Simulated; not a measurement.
Start of a relaxation of zinc blende GaN, (110) cell, strained to BAs (GaN held in this type, which need not be the stable form; held in plane at the lattice of BAs):

```yaml
crystal:
  lattice:
    - [3.40104, 0.00000, 0.00000]
    - [0.00000, 4.80885, 0.00000]
    - [0.00000, 0.00000, 3.08851]
  atoms:
    - { symbol: Ga, position: [0.00000, 0.00000, 0.00000] }
    - { symbol: N, position: [0.50000, 0.25000, 0.00000] }
    - { symbol: Ga, position: [0.50000, 0.50000, 0.50000] }
    - { symbol: N, position: [0.00000, 0.75000, 0.50000] }
```

All values below come from PBE (plane waves to 420 eV, PAW). No spin–orbit coupling. Its k-point mesh 9×7×10, Fermi–Dirac width 0.01 eV.

Held fixed: cell quantities a, b, angles; free forces relaxed under 0.01 eV/Å.

What does it relax into, and how much energy is released?

The energy falls by 0.031 eV, and the end has space group Imm2, which the start had and the run cannot lower.

```yaml
crystal:
  lattice:
    - [3.40104, 0.00000, 0.00000]
    - [0.00000, 4.80885, 0.00000]
    - [0.00000, 0.00000, 3.14275]
  atoms:
    - { symbol: Ga, position: [0.00000, 0.00303, 0.00000] }
    - { symbol: N, position: [0.50000, 0.24697, 0.00000] }
    - { symbol: Ga, position: [0.50000, 0.50303, 0.50000] }
    - { symbol: N, position: [0.00000, 0.74697, 0.50000] }
```
